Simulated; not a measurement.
Gap of wurtzite InP, (10-10) cell, strained to MgS (InP held in this type, which need not be the stable form; held in plane at the PBE lattice of wurtzite MgS, 4.05 × 6.49 Å, not of its stable rock-salt form), on one geometry relaxed at PBE.

Levels used, each named beside its values: r2SCAN (plane waves to 500 eV, PAW); HSE06 (plane waves to 420 eV, PAW). Geometries and values that name no level are of the first. No spin–orbit coupling. Its k-point mesh 8×5×4, Fermi–Dirac width 0.01 eV. HSE06 ran on meshes of its own (5×3×3); its edges and gaps are taken over the mesh and over extra points off it, mostly where PBE has its edges.

| level | gap (eV) |
|---|---|
| r2SCAN | (withheld) |
| HSE06 | 1.13 |

Q: What belongs in the gaps?

A: 
- r2SCAN, gap (eV): 0.76
